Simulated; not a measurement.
An input (PBE, PAW, cutoff 420 eV, spin-orbit coupling left out):

Input:
```yaml
crystal:
  lattice:
    - [4.0640183658, 0, 0]
    - [0, 3.9664438472, 0]
    - [0, 0, 3.9664438472]
  atoms:
    - { symbol: Pb, position: [0, 0, 0] }
    - { symbol: Ti, position: [0.5, 0.5, 0.5] }
    - { symbol: O, position: [0, 0.5, 0.5] }
    - { symbol: O, position: [0.5, 0.5, 0] }
    - { symbol: O, position: [0.5, 0, 0.5] }
basis: { ecutwfc: 420, ecutrho_ratio: 4, xc_grid: 2, fft_grid_basis: typed }
kpoints: { mp_grid: { grid: [8, 8, 8] } }
hamiltonian:
  xc: pbe
  dispersion: none
  pseudopotentials: { kind: paw }
scf: { occupations: { method: fermi_dirac, width: 0.05 }, convergence: { dr2_threshold: 0.0000000005 } }
relax: { f_tol: 0.005, max_steps: 50 }
output: { forces: true, stress: true }
checkpoint: { write: state.ck, write_every: 1000 }
```

Q: Which symmetry and how many k-points will the program report, and about how many plane waves at Γ?

A: Space group P4/mmm (ITA 123) with 16 operations, k-points 75 of 512, and 1261 plane waves at Γ.

Q: And the final pressure?

A: -3.84 GPa (compression positive).

The cells carry an imposed strain or load. No phonon test of stability was made. All final runs are without spin polarisation. The cell was made from PbTiO3 in the cubic perovskite structure (space group Pm-3m, No. 221) by this change: uniaxial strain ε_xx = +2.46 %. Many cubic perovskites are stable only at high temperature; tilts and polar distortions were not tested. This is not the structure that PbTiO3 has at room temperature and ambient pressure.
